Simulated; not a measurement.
Partial pair distribution functions of a relaxed model of amorphous W24C12N12, broadened by 0.06 Å; density 14.36 g/cm³. Calculation: PBE, scalar-relativistic without spin-orbit coupling (plane waves to 420 eV, PAW).

The cell was made by melting and quenching with the CHGNet potential and then relaxed with DFT. N atoms were pushed apart under 1.9 Å during the dynamics, to hinder bonds among them. The hot cell started wider than the set density and was brought back towards it in steps. It is the lowest in DFT energy of 2 quenches. It is a model cell: composition and starting density were chosen by hand, and all elements were melted together. No dispersion term was used. Its density started from a set value of 16.59 and ended at 14.36 g/cm³. Cooling (nominally 300 K/ps over its main leg) ran many orders faster than in experiment, which tends to leave more defects and strain. A cell of this size samples the disorder only roughly. Volume and shape were free in the relaxation. Stress components on the final sampling reach 0.8 GPa. On a 2×2×2 Γ-centred mesh force components of up to 0.48 eV/Å stay, since the relaxation ran on one k-point at (1/4, 1/4, 1/4).

| r (Å) | g W-W | g W-N | g C-C | g N-N |
|---|---|---|---|---|
| 1.80 | 0.00 | 0.00 | 0.00 | 0.00 |
| 1.90 | 0.00 | 0.28 | 0.00 | 0.00 |
| 2.00 | 0.00 | 3.00 | 0.00 | 0.00 |
| 2.10 | 0.00 | 7.15 | 0.00 | 0.00 |
| 2.20 | 0.00 | 5.97 | 0.00 | 0.00 |
| 2.30 | 0.00 | 1.97 | 0.00 | 0.15 |
| 2.40 | 0.00 | 0.35 | 0.00 | 1.17 |
| 2.50 | 0.01 | 0.09 | 0.09 | 0.83 |
| 2.60 | 0.28 | 0.15 | 0.95 | 2.25 |
| 2.70 | 1.30 | 0.07 | 1.97 | 4.23 |
| 2.80 | 2.73 | 0.15 | 1.26 | 2.95 |
| 2.90 | 4.27 | 0.15 | 1.01 | 1.56 |
| 3.00 | 3.31 | 0.16 | 1.65 | 1.58 |
| 3.10 | 1.99 | 0.28 | 4.45 | 1.11 |
| 3.20 | 0.90 | 0.52 | 3.25 | 0.45 |
| 3.30 | 1.14 | 0.49 | 2.37 | 0.53 |
| 3.40 | 1.12 | 0.98 | 1.32 | 0.39 |
| 3.50 | 0.55 | 1.24 | 1.02 | 0.34 |
| 3.60 | 0.27 | 1.22 | 1.02 | 0.36 |
| 3.70 | 0.42 | 0.89 | 0.65 | 0.97 |
| 3.80 | 0.72 | 0.47 | 0.71 | 1.38 |
| 3.90 | 0.94 | 0.63 | 0.81 | 0.60 |
| 4.00 | 1.44 | 0.80 | 0.50 | 0.95 |
